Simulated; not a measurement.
Results of revPBE (PAW) for zinc-blende ZnO (metastable phase).

Settings: plane-wave cutoff 520 eV, 12×12×12 k mesh, Fermi–Dirac smearing 0.01 eV, scalar-relativistic PAW data made under PBE.

The direct gap at Γ against volume; x = 100 ln(V/12.622 Å³). One gap is withheld.

```json
[
 {"V (Å³/atom)": "11.865", "x": "-6.18", "gap (eV)": "?"},
 {"V (Å³/atom)": "12.118", "x": "-4.07", "gap (eV)": "0.735"},
 {"V (Å³/atom)": "12.370", "x": "-2.02", "gap (eV)": "0.708"},
 {"V (Å³/atom)": "12.622", "x": "0.00", "gap (eV)": "0.681"},
 {"V (Å³/atom)": "12.875", "x": "1.98", "gap (eV)": "0.655"},
 {"V (Å³/atom)": "13.127", "x": "3.92", "gap (eV)": "0.628"},
 {"V (Å³/atom)": "13.380", "x": "5.83", "gap (eV)": "0.602"}
]
```

Problem. Fit a straight line to the rows shown, give the volume deformation potential and predict the withheld gap.

Solution. Means of the 6 rows: x̄ = 0.940, ȳ = 0.6682 eV. Σ(x − x̄)(y − ȳ) = -0.9217 and Σ(x − x̄)² = 68.619, so the slope is -0.0134 eV per unit of x, and dE_g/d ln V = -1.3 eV. At x = -6.18: 0.6682 + (-0.0134) × (-6.18 − (0.940)) = 0.764 eV. The run gives 0.762 eV, 0.002 eV below the line.

Measured, for comparison: band gap 3.27 eV (temperature not stated, no zero-point or thermal correction, thin film (phase not grown in bulk); the source names no primary; as tabulated in Aras and Kılıç (2014), arXiv:1312.4272). Computed (rounded) less measured: band gap -2.59 eV.

Note: each row is a single-point run on the ideal zinc-blende cell; only the volume was varied.

The program is an electronic-structure code.
